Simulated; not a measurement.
Level of theory: PBE (plane waves to 420 eV, PAW).

Plane-averaged electrostatic potential energy along the normal, in eV from the Fermi level, for a constructed model of the (111) surface of fcc Ag, (√3x√3)R30° layer of N, one a cell, in the other hollow (bottom of the slab: a bare face, its two planes held):

(z (Å), V (eV)): (3.89, 4.42); (4.17, 4.42); (4.44, 4.42); (4.72, 4.42); (5.00, 4.41); (5.28, 4.40); (5.56, 4.38); (5.83, 4.33); (6.11, 4.24); (6.39, 4.06); (6.67, 3.68); (6.94, 2.91); (7.22, 1.19); (7.50, -2.86); (7.78, -7.78); (8.06, -11.22); (8.33, -11.81); (8.61, -9.37); (8.89, -4.85); (9.17, -0.45); (9.44, 1.05); (9.72, -0.54); (10.00, -4.99); (10.28, -9.53); (10.56, -11.98); (10.83, -11.39); (11.11, -7.98); (11.39, -3.16); (11.67, 0.44); (11.94, 0.75); (12.22, -2.22); (12.50, -7.04); (12.78, -10.89); (13.06, -12.08); (13.33, -10.20); (13.61, -5.94); (13.89, -1.24); (14.17, 0.98); (14.44, 0.01); (14.72, -4.09); (15.00, -8.81); (15.28, -11.73); (15.56, -11.69); (15.83, -8.71); (16.11, -3.97); (16.39, 0.07); (16.67, 0.93); (16.94, -1.43); (17.22, -6.16); (17.50, -10.36); (17.78, -12.12); (18.06, -10.80); (18.33, -6.87); (18.61, -2.04); (18.89, 0.91); (19.17, 0.82); (19.44, -2.38); (19.72, -7.28); (20.00, -11.11); (20.28, -12.24); (20.56, -10.45); (20.83, -7.14); (21.11, -3.54); (21.39, -0.64); (21.67, 2.00); (21.94, 4.22); (22.22, 5.13); (22.50, 5.47); (22.78, 5.60); (23.06, 5.66); (23.33, 5.68); (23.61, 5.69); (23.89, 5.70); (24.17, 5.70); (24.44, 5.70); (24.72, 5.70); (25.00, 5.70); (25.28, 5.70); (25.56, 5.70)

Model: 19-atom slab, 13.5 Å thick at the start, 9x9x1 mesh, Fermi-Dirac 0.1 eV, dipole correction, 6 atoms held, the rest relaxed; held to the start's symmetry, so lower structures may exist; no spin, no spin-orbit, no U. In PBE it lies 0.04 eV a 1x1 cell over the lowest computed structure of the same composition ((√3x√3)R30° layer of N, one a cell, on the site that continues the host's stacking).

Problem. The surface cell has an area of 22.36 Å². What dipole along the normal does the step between the two vacuum levels imply?

Solution. the top vacuum level lies 1.28 eV above the bottom one; p = −ε₀ A ΔV (ε₀ = 0.005526 e/(V·Å)) gives -0.16 e·Å a cell.
